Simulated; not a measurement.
**BN: Al on a B site**

Take a 24-atom supercell of BN in the h-BN type structure (space group P6_3/mmc, No. 194; a = 2.500 Å, c = 6.413 Å; layered, stacked along the Cartesian z axis) at its relaxed geometry as the base.

One thing is altered: one B atom is replaced by Al, atoms relaxed at fixed cell, starting from a slightly rattled geometry.

The values are results of PBEsol-D3(BJ)/PAW, no SOC, earlier PAW set, not measurements. Γ-centred 6×6×6 mesh, Fermi–Dirac width 0.01 eV.

```json
{
  "gap_of_the_supercell": "3.07 eV (base 4.08 eV)",
  "total_moment_of_the_cell": "0.0 μB",
  "largest_displacement_of_a_host_atom_from_its_site_in_the_perfect_cell": "0.51 Å",
  "shift_of_the_substituted_atom_off_its_lattice_site": "0.84 Å"
}
```

The cell is small, so the values are those of an ordered compound at a high defect concentration; dilute-limit values will differ. The defect cell was run spin-polarised and ends with 0.0 μB, as expected: Al has as many valence electrons as B, so the shells stay closed.
